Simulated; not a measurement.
**A computed series for Li: response to strain**

Start from Li in the bcc (W type) structure (space group Im-3m, No. 229; relaxed with 0.1 eV smearing).

```
CELL_PARAMETERS angstrom
     -1.71714     1.71714     1.71714
      1.71714    -1.71714     1.71714
      1.71714     1.71714    -1.71714
ATOMIC_POSITIONS crystal
  Li 0.00000 0.00000 0.00000
```

Cartesian axes are those of the cell as printed.

Strains are applied to the cell and any free atomic positions relax; under biaxial strain the out-of-plane vector relaxes too.

The values are results of plane-wave PAW DFT at the PBEsol level (unnamed code 420 eV), without spin-orbit coupling, not measurements.

```tsv
biaxial strain, plane normal [111], relaxed out of plane (%)	out-of-plane strain (%)
-2.5	1.35
-2.08	1.10
-1.67	0.84
-1.25	?
-0.83	0.42
-0.42	0.21
0	0.00
```

Task: Fit ε⊥ = −νε + γε² (strains in %) to the rows shown and predict the withheld row.

Result: Least squares on the printed values gives ν = 0.47 (the biaxial Poisson response) and γ = 0.028 (largest residual 0.02 %); this predicts 0.63 %, and the run gives 0.62 %, in agreement.

Stability against distortions was not tested.
